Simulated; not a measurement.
# Step by step: energy of one form of TaNO over another

This concerns the energy of one form of TaNO over another. The value is E(A) − E(B), in meV per atom.

A: TaNO (Pca2₁), 12 atoms in the cell; this is a structure built by hand that this text hasn't matched to a measured one.
```
CELL_PARAMETERS angstrom
      0.00000     4.90203     0.00000
      0.00000     0.00000     5.03008
      5.15450     0.00000     0.00000
ATOMIC_POSITIONS crystal
  Ta 0.28437 0.23940 0.02840
  Ta 0.71563 0.73940 0.97160
  Ta 0.71563 0.23940 0.52840
  Ta 0.28437 0.73940 0.47160
  O  0.06571 0.12245 0.37148
  O  0.93429 0.62245 0.62852
  O  0.93429 0.12245 0.87148
  O  0.06571 0.62245 0.12852
  N  0.54019 0.99415 0.23271
  N  0.45981 0.49415 0.76729
  N  0.45981 0.99415 0.73271
  N  0.54019 0.49415 0.26729
```

B: TaNO (P2₁/c), 12 atoms in the cell.
```yaml
crystal:
  lattice:
    - [5.00317, 0.00000, -0.00698]
    - [0.00000, 5.06089, 0.00000]
    - [-0.87404, 0.00000, 5.14659]
  atoms:
    - { symbol: Ta, position: [0.29355, 0.45418, 0.71606] }
    - { symbol: Ta, position: [0.70645, 0.54582, 0.28394] }
    - { symbol: Ta, position: [0.70645, 0.95418, 0.78394] }
    - { symbol: Ta, position: [0.29355, 0.04582, 0.21606] }
    - { symbol: N, position: [0.44376, 0.74404, 0.97898] }
    - { symbol: N, position: [0.55624, 0.25596, 0.02102] }
    - { symbol: N, position: [0.55624, 0.24404, 0.52102] }
    - { symbol: N, position: [0.44376, 0.75596, 0.47898] }
    - { symbol: O, position: [0.06212, 0.32506, 0.34756] }
    - { symbol: O, position: [0.93788, 0.67494, 0.65244] }
    - { symbol: O, position: [0.93788, 0.82506, 0.15244] }
    - { symbol: O, position: [0.06212, 0.17494, 0.84756] }
```

Setting: static, neutral cells (PAW) whose structures rest at the PBE level. The program runs with its PAW set soft_1. Other levels take these structures, unless marked own geometry. The lattices are those relaxed with PBE, so at other levels the solids can be strained, which adds to the spread. A dispersion term (D3(BJ), or D4 for r2SCAN) was computed beside these levels and is taken off wherever the name lacks it. The runs are scalar-relativistic, without spin-orbit coupling. No phonons were computed, so the higher form may be unstable once its symmetry is let go.

Total energies of the cells in eV, at zero smearing width. They compare only within one column; the weights balance every element.

| cell | atoms | weight | r2SCAN | r2SCAN (own geometry) |
|---|---|---|---|---|
| A: TaNO (Pca2₁) | 12 | +1 | -43609.37864 | -43609.42265 |
| B: TaNO (P2₁/c) | 12 | −1 | -43610.10320 | -43610.14744 |

r2SCAN: (-43609.37864) − (-43610.10320) = 0.725 eV; dividing by 12 atoms gives 60 meV/atom.

r2SCAN (own geometry): (-43609.42265) − (-43610.14744) = 0.725 eV; dividing by 12 atoms gives 60 meV/atom.

What follows from the r2SCAN value: Against the thermal energy at 300 K, k_BT = 25.9 meV, the difference of 60.4 meV per atom is 2.3 k_BT. To turn the order at 1000 K, where k_BT = 86.2 meV, the higher one would need 0.70 k_B per atom more entropy.
